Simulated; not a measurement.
# Al2O3, response to strain

Start from Al2O3 in the corundum structure (space group R-3c, No. 167; a = 4.729 Å, c = 12.892 Å (hexagonal axes)). Axes: x lies along a and z along c of the hexagonal cell.

Strains are applied to the cell and any free atomic positions relax.

Computed with LDA (plane waves to 420 eV, PAW, without spin-orbit coupling).

Candidates:
(a) uniaxial strain ε_zz = −0.75 %
(b) uniaxial strain ε_zz = −1.50 %
(c) uniaxial strain ε_zz = −3.00 %
(d) uniaxial strain ε_zz = −2.25 %

Notes on the quantities. energy relative to the base: free energy F.

Order them by energy relative to the base, highest first.

(c) uniaxial strain ε_zz = −3.00 % (+12 meV/atom), (d) uniaxial strain ε_zz = −2.25 % (+6.6 meV/atom), (b) uniaxial strain ε_zz = −1.50 % (+2.9 meV/atom), (a) uniaxial strain ε_zz = −0.75 % (+0.7 meV/atom)

Stability against distortions was not tested.

The program is a code for electronic structure.
